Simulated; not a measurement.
# BaTe: response to strain

Consider BaTe in the rock salt structure (space group Fm-3m, No. 225; a = 7.0647 Å). Axes: x, y, z lie along the cube axes.

Strains are applied to the cell and any free atomic positions relax; under biaxial strain the out-of-plane vector relaxes too.

Level of theory: PBE (PAW, scalar-relativistic without spin-orbit coupling).

Notes on the quantities. pressure: mean of the normal stresses, compression positive.

```json
[
 {"variant": "base", "pressure": "0.00 GPa", "volume per atom": "44.08 Å³", "space group": "Fm-3m (No. 225)", "band gap": "1.66 eV", "smallest direct gap": "2.01 eV"},
 {"variant": "biaxial strain −0.64 %, plane normal [001], relaxed out of plane", "pressure": "0.33 GPa", "volume per atom": "43.59 Å³", "space group": "I4/mmm (No. 139)", "band gap": "1.63 eV", "smallest direct gap": "1.98 eV"},
 {"variant": "biaxial strain −4.42 %, plane normal [110], relaxed out of plane", "pressure": "1.91 GPa", "volume per atom": "41.65 Å³", "space group": "Immm (No. 71)", "band gap": "1.42 eV", "smallest direct gap": "1.77 eV"},
 {"variant": "isotropic strain +2.56 %", "pressure": "-1.84 GPa", "volume per atom": "47.55 Å³", "space group": "Fm-3m (No. 225)", "band gap": "1.78 eV", "smallest direct gap": "2.13 eV"},
 {"variant": "isotropic strain +2.96 %", "pressure": "-2.07 GPa", "volume per atom": "48.11 Å³", "space group": "Fm-3m (No. 225)", "band gap": "1.80 eV", "smallest direct gap": "2.15 eV"},
 {"variant": "uniaxial strain ε_yy = +2.09 %", "pressure": "-0.54 GPa", "volume per atom": "45.00 Å³", "space group": "I4/mmm (No. 139)", "band gap": "1.68 eV", "smallest direct gap": "2.02 eV"},
 {"variant": "uniaxial strain ε_zz = +2.76 %", "pressure": "-0.68 GPa", "volume per atom": "45.29 Å³", "space group": "I4/mmm (No. 139)", "band gap": "1.69 eV", "smallest direct gap": "2.02 eV"}
]
```

With Te present, leaving out spin-orbit coupling can change the band edges. Stability against distortions was not tested.
